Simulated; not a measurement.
**The (100) surface of rock-salt TiN, V on all Ti sites of the top plane (bottom of the slab: a bare face, its two planes held)**

These are PBE (plane waves to 420 eV, PAW) values and carry that method's errors.

Slab: 12 atoms, 10.6 Å thick at the start with caps and adatoms (thin: gaps and levels are the slab's own); k 12x12x1, smearing 0.1 eV, dipole-corrected; 4 atoms held, the rest relaxed; start symmetry kept, larger cells not searched; spin-polarised, no spin-orbit, no U. The starting moment vanished. In PBE it lies 0.22 eV a 1x1 cell over the lowest computed structure of the same composition (V on all Ti sites of the second plane).

| Item | Value |
|---|---|
| work function of the top face | 3.66 eV |
| energy released by relaxation | 0.24 eV |
| magnetic moment of the cell | 0.00 μB |
| cost | roughly 17 core-minutes |
